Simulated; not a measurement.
Base system: MgS in the rock salt structure (space group Fm-3m, No. 225; a = 5.182 Å).

The change: Ca takes the place of Mg on all its sites, then cell and atoms are relaxed.

Levels (PAW): PBEsol (420 eV, no spin-orbit coupling); HSE06+SOC (420 eV, with spin-orbit coupling).

The geometry is relaxed with PBEsol.

- PBEsol lowest conduction level above the VBM at special points: X 2.16 eV; K 3.56 eV; U 3.56 eV; Γ 4.08 eV
- PBEsol valence-band top at Γ: 0.00, 0.00, 0.00 eV

### Question
What does HSE06+SOC give at this geometry for the lowest conduction level above the VBM at special points and valence-band top at Γ?

### Answer
The lowest conduction level above the VBM at special points goes from X 2.16 eV; K 3.56 eV; U 3.56 eV; Γ 4.08 eV to X 3.29 eV; K 4.78 eV; U 4.78 eV; Γ 5.37 eV; the valence-band top at Γ (three highest Kramers pairs, from the VBM) changes from 0.00, 0.00, 0.00 eV to 0.00, 0.00, -0.10 eV. The threefold valence maximum splits by Δso ≈ 0.10 eV.

Single points use the geometry relaxed with PBEsol. The hybrid gap comes from the SCF mesh plus the semilocal run's edge points and a few special points and is an upper bound. Differences between runs with and without spin-orbit coupling are approximate. The levels and masses belong to the bands next to the band gap. No phonon test of stability was made.
